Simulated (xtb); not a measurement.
xtb 6.7.1, GFN2-xTB: CC1(C)c2ccccc2-c2ccc(-c3sc(-c4c5ccccc5cc5ccccc45)c4c3OCCO4)cc21, 64 atoms. The geometry is a generated start, not checked to be a minimum at this level.

```yaml
run_flags: --ohess
method: GFN2-xTB
"--etemp (K)": 300 (default)
basis_functions: 184
valence_electrons: 184
```

Hardware: AMD EPYC (Zen 5), 96 cores on 1 socket, no SMT, 12 L3 cache groups; 94 cores' worth of CPU time may be used.

Times are wall-clock medians of two to five runs, from launch to exit, with nothing else on the machine. Unless noted, each process is bound to its own block of adjacent cores. The times hold for this build (conda-forge: gfortran, OpenMP (GNU), OpenBLAS with its own threads). Scratch files lie in a memory file system. This build's BLAS runs threads of its own beside OpenMP's, on the same cores; «BLAS threads» counts them.

The candidates, on 16 cores each, agree within 1.0 meV/atom in energy, 2.0 cm⁻¹ in frequencies (largest shift):
A. 16 threads, 1 BLAS thread, acc = 1 (default), detailed_input = none: broydamp=0.4 (default)
B. 16 threads, 2 BLAS threads, acc = 1 (default), detailed_input = none: broydamp=0.4 (default)
C. 16 threads, 16 BLAS threads, acc = 1 (default), detailed_input = none: broydamp=0.4 (default)
D. 16 threads, 1 BLAS thread, acc = 1 (default), detailed_input = $hess;  sccacc=0.05; $end
E. 16 threads, 1 BLAS thread, acc = 10, detailed_input = none: broydamp=0.4 (default)
F. 16 threads, 1 BLAS thread, acc = 0.01, detailed_input = none: broydamp=0.4 (default)

Q: Which of these settings finishes first?

A: E (16 threads, 1 BLAS thread, acc = 10, detailed_input = none: broydamp=0.4 (default)), 3.2 s. At the other end C takes 13× as long.

```
candidate  wall time            repeats  SCC iterations of the first single point
---------  ---------  -----------------  ----------------------------------------
E              3.2 s  2 runs within 6 %                                        10
A              3.6 s  3 runs within 4 %                                        12
D              4.0 s  3 runs within 4 %                                        12
F              4.6 s  3 runs within 3 %                                        18
B               16 s  2 runs within 5 %                                        12
C               41 s  2 runs within 2 %                                        12
```

From the slowest to the fastest: The largest move is in Hessian by displaced gradients: 21 s to 1.6 s. The slower run has 16 BLAS threads beside the program's own on the same cores, and burns 14 times the CPU time.
